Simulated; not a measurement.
System: cubic perovskite CsCdF3. Method: PBE (plane waves, PAW).

Run with plane-wave cutoff 520 eV, scalar-relativistic PAW data made under PBE.

Computed at the level's own relaxed cell.

**Question.** Give the computed volume per atom and lattice parameter a.

**Answer.** 
- volume per atom = 18.89 Å³/atom
- lattice parameter a = 4.554 Å

Note: the relaxation could not lower the start's symmetry, so the cell can be a saddle point above a distorted one.

Spin–orbit coupling is not included.

The computed numbers hold no vibrational or temperature effects.
